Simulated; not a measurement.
**Sensitivity of a calculation on RbBH₄ (P1, 6 atoms in the cell) to its settings**

```yaml
crystal:
  lattice:
    - [0.00000, 3.45324, 3.45324]
    - [3.45324, 0.00000, 3.45324]
    - [3.45324, 3.45324, 0.00000]
  atoms:
    - { symbol: Rb, position: [0.98669, 0.00418, 0.99682] }
    - { symbol: B, position: [0.50837, 0.52408, 0.49719] }
    - { symbol: H, position: [0.59055, 0.59606, 0.61224] }
    - { symbol: H, position: [0.19412, 0.59497, 0.59440] }
    - { symbol: H, position: [0.62481, 0.59631, 0.16082] }
    - { symbol: H, position: [0.59546, 0.18440, 0.63853] }
```

Base run A: PBE0, default PAW files made with PBE, self-consistent single point.

Its settings: basis.ecutwfc = 420 eV; kpoints.mp_grid.grid = 5 5 5; hamiltonian.xc = pbe0; hamiltonian.pseudopotentials = {kind: paw} (the program's default PAW files); scf.occupations.method = fixed.

The starting cell comes from a database of computed structures (which also holds hypothetical and non-ambient phases and stackings), without a prior relaxation at this level. Its atoms were displaced at random from the sites of space group no. 216. In the base run, forces exceed 1 eV/Å. The program's pressure includes its estimate of the finite-basis (Pulay) stress.

ΔF is the free energy per atom less that of run A. A dash stands where there is no value to compare (another energy zero or no entropy term, no result, no spin, no clean gap, or a mesh too coarse for one). Absolute energies have different zeros for different potentials, functionals, Hubbard and dispersion terms and are not compared across them.

Run A gave: pressure (GPa) -0.19; largest force (eV/Å) 6.461; gap on the mesh (eV) 7.170; k-points 63.

Runs:
- B: hamiltonian.xc: pbe0 → pbesol [PBEsol]
- C: hamiltonian.xc: pbe0 → hse06 [HSE06]
- D: kpoints.mp_grid.grid: 5 5 5 → 4 4 4
- E: kpoints.mp_grid.grid: 5 5 5 → 6 6 6; kpoints.mp_grid.shift: default → 0.5 0.5 0.5
- F: scf.convergence.dr2_threshold: default (1e-07 eV) → 0.001 eV
- G: scf.mixing.preconditioner: default (the program chose none) → kerker; scf.mixing.q_tf: default → 3
- H: scf.mixing.algorithm: default (the program chose MSR1) → msr1
- I: scf.mixing.algorithm: default (the program chose MSR1) → broyden; scf.mixing.beta: default → 0.3

What does run E change against A?

The free energy hardly moves (within 1 meV/atom), the pressure stays at -0.19 GPa, the largest force stays at 6.461 eV/Å and the gap on the mesh goes from 7.170 to 7.223 eV.

What does run C change against A?

The pressure hardly changes (-0.19 to -0.17 GPa), the largest force moves little (6.461 to 6.460 eV/Å) and the gap on the mesh goes from 7.170 to 6.420 eV.

What does run D change against A?

The free energy stays essentially unchanged (within 1 meV/atom), the pressure stays at -0.19 GPa, the largest force stays at 6.461 eV/Å and the gap on the mesh goes from 7.170 to 7.113 eV.

```tsv
run	ΔF (meV/atom)	pressure (GPa)	largest force (eV/Å)	gap on the mesh (eV)	k-points
A	0.00	-0.19	6.461	7.170	63
B	–	-0.38	6.343	5.093	63
C	–	-0.17	6.460	6.420	63
D	-0.03	-0.19	6.461	7.113	36
E	-0.02	-0.19	6.461	7.223	108
F	0.00	-0.20	6.461	7.170	63
G	0.00	-0.19	6.461	7.170	63
H	0.00	-0.19	6.461	7.170	63
I	0.00	-0.20	6.461	7.170	63
```

Keys are those of the program.
